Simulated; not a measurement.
A set of cells, compared by their work function (top / bottom face where they differ).

Cell A: a slab of Co (hcp, P6₃/mmc) cut along (0001), 20 atoms, hexagonal cell of 4.99 Å (21.5 Å²), symmetry P-6m2 within 0.02 Å, 8.0 Å thick under 16 Å of vacuum, in-plane vectors held at the crystal's; planes from bottom to top: Co4 × 5; all atoms within 0.5 Å of the crystal's sites, so no reconstruction; spin state with PBE: parallel moments, net moment 33.3 μB a cell, k-point mesh 11×11×1.
```
CELL_PARAMETERS angstrom
      4.98669     0.00000     0.00000
      2.49334     4.31860     0.00000
      0.00000     0.00000    24.05051
ATOMIC_POSITIONS crystal
  Co 0.00000 0.00000 0.33385
  Co 0.50000 0.00000 0.33385
  Co 0.00000 0.50000 0.33385
  Co 0.50000 0.50000 0.33385
  Co 0.83333 0.33333 0.41548
  Co 0.33333 0.33333 0.41548
  Co 0.83333 0.83333 0.41548
  Co 0.33333 0.83333 0.41548
  Co 0.00000 0.00000 0.50000
  Co 0.50000 0.00000 0.50000
  Co 0.00000 0.50000 0.50000
  Co 0.50000 0.50000 0.50000
  Co 0.83333 0.33333 0.58452
  Co 0.33333 0.33333 0.58452
  Co 0.83333 0.83333 0.58452
  Co 0.33333 0.83333 0.58452
  Co 0.00000 0.00000 0.66615
  Co 0.50000 0.00000 0.66615
  Co 0.00000 0.50000 0.66615
  Co 0.50000 0.50000 0.66615
```

Cell B: a slab of Co (hcp, P6₃/mmc) cut along (0001), 6 atoms, hexagonal cell of 2.49 Å (5.4 Å²), symmetry P3m1 within 0.02 Å, 8.9 Å thick under 16 Å of vacuum, in-plane vectors held at the crystal's; planes from bottom to top: Co × 5 | H; added, foreign or displaced atoms, above the top plane: H bound to 3 Co at 1.70 Å; spin state with PBE: parallel moments, net moment 7.9 μB a cell, k-point mesh 21×21×1.
```
Co5H
1.0
    2.49334     0.00000     0.00000
    1.24667     2.15930     0.00000
    0.00000     0.00000    24.66351
Co H
5 1
Direct
  0.00000   0.00000   0.32371
  0.66667   0.66667   0.40311
  0.00000   0.00000   0.48590
  0.66667   0.66667   0.56722
  0.00000   0.00000   0.64849
  0.33333   0.33333   0.68506
```

Plane-wave PAW calculations with the program, its PAW set soft_1, cutoff 420 eV. The structures are at rest with PBE, within the held lattices. Neutral cells; Fermi-Dirac smearing of at most 0.10 eV in the solids, energies taken to zero width. Larger cells are relaxed from a start prepared with the learned potential CHGNet till forces fall under 0.03 eV/Å, which some starts already meet. No structure search was made; lower ones may exist. Spin states are those reached from the starting moments, not proven ground states. Values are for these cell sizes. A dispersion term ran beside these levels; it doesn't touch the electrons. Vacuum level less Fermi level; the slabs are metallic.

What does PBE give for the work function (top / bottom face where they differ) of each cell (eV)?


```json
[
 {"cell": "A", "PBE": "4.96"},
 {"cell": "B", "PBE": "4.86 / 4.96"}
]
```

With PBE the top face's value of A exceeds that of B by 0.1 eV.
